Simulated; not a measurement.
An input for TaSe2 on TaSe2 (TaSe2 trigonal-prismatic (1H); facing Se atop Se, which symmetry holds and which is mostly a maximum against sliding):

Input:
```yaml
crystal:
  lattice:
    - [3.437426026, 0.0, 0.0]
    - [-1.718713013, 2.976898262, 0.0]
    - [0.0, 0.0, 27.82]
  atoms:
    - { symbol: Se, position: [0.666666667, 0.333333333, 0.31679847] }
    - { symbol: Ta, position: [0.333333333, 0.666666667, 0.377425081] }
    - { symbol: Se, position: [0.666666667, 0.333333333, 0.437512536] }
    - { symbol: Se, position: [0.666666667, 0.333333333, 0.562487463] }
    - { symbol: Ta, position: [0.333333333, 0.666666667, 0.622574919] }
    - { symbol: Se, position: [0.666666667, 0.333333333, 0.683201531] }
  symmetry: { detect: true }
basis:
  ecutwfc: 500
  ecutrho_ratio: 4
  xc_grid: 4
kpoints:
  mp_grid: { grid: [15, 15, 1] }
hamiltonian:
  xc: r2scan
  dispersion: none
  pseudopotentials: { kind: paw }
scf:
  n_extra_bands: 19
  occupations: { method: fermi_dirac, width: 0.05 }
  convergence: { dr2_threshold: 0.000000001 }
output:
  eigenvalues: true
efield:
  axis: 3
  dipole_correction: true
```

These are r2SCAN (plane waves to 500 eV, PAW) values and carry that method's errors. Spin–orbit coupling is left out; the runs are not spin-polarised. Its k-point mesh 15×15×1, Fermi–Dirac width 0.05 eV. A dipole correction is on.

Q: Write the closing report of this run, without the band table and long remarks, to eight decimals at most.

A: 
```
SCF converged after 13 iterations
an eigenvalue changed by more than its tolerance at an iteration that met the thresholds in force, so the SCF went on 2 times, its first undamped step at …
Free energy (F): -41806.590042 eV
Harris-Foulkes:  -41806.590042 eV  (|F-HF|=4.22e-10)
Internal energy: -41806.549403 eV  (E = F + TS)
E sigma→0 (E₀):  -41806.569723 eV
Entropy (-TS):   -0.040639 eV (-6.773 meV/atom)
Fermi energy:    2.137875 eV
Dipole field:    D = 0.000011 V/Å  (p = 0.000018 e·Å, saw-weighted, corrected)
Work function:   Φ+ = 5.5447 eV   Φ− = 5.5450 eV
Levels:          The Fermi level and band energies are counted from a zero that moves with the ramp; work functions are not
--- Per-component energies (eV) ---
  E_band       = -2623.823387
  E_kinetic    = 1210.675340
  E_local      = -107535.355636  (includes V_loc(G=0)·N_el)
  E_nonlocal   = -2353.135398
  E_hartree    = 53146.166119
  E_xc         = -803.628513
  E_vxc        = -868.920445  (∫ρ·V_xc dr)
  E_paw        = -24545.342626  (= ΣΔE_a)
  E_vpaw       = 587.482576  (= ΣTr[D̂ρ^β])
  E_aug_tail   = -0.000663  (compensation charges beyond the density's cutoff)
  E_vtau       = 43.097966  (kinetic-family band-sum trace: ∫τ·v_τ [+ j·A + Jᵃ·Aᵃ] dr)
  E_efield     = 0.000000  (sawtooth field / dipole correction)
  E_vefield    = 0.000000  (∫n·V_field dr)
  E_ewald      = 39082.643615
  E_core_change = -8.571642  (= ΣΔE_core)
  E_smearing   = -0.040639  (= −TS)
  E_closure    = 0.000000  (closes the sum)
  Σ components = -41806.590042   (vs F -41806.590042, Δ=0.00e0)
```

Cost: about 2.4 core-minutes (a rough figure).
